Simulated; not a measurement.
**SrTiO3: response to strain**

Consider SrTiO₃ in the cubic perovskite structure (space group Pm-3m, No. 221; a = 3.936 Å). Axes: x, y, z lie along the cube axes.

Strains are applied to the cell and any free atomic positions relax; under biaxial strain the out-of-plane vector relaxes too.

Calculations: PBE (plane waves to 420 eV, PAW, without spin-orbit coupling).

```tsv
biaxial strain, plane normal [111], relaxed out of plane (%)	out-of-plane strain (%)
0	0.00
0.5	?
1	-0.59
1.5	-0.88
2	-1.16
2.5	-1.43
```

Task: Fit ε⊥ = −νε + γε² (strains in %) to the rows shown and predict the withheld row.

Result: Least squares on the printed values gives ν = 0.61 (the biaxial Poisson response) and γ = 0.013 (largest residual 0.00 %); this predicts -0.30 %, and the run gives -0.30 %, in agreement.

No phonon test of stability was made. The final runs are not spin-polarised. Many cubic perovskites are stable only at high temperature; tilts and polar distortions were not tested.

The program is an electronic-structure code.
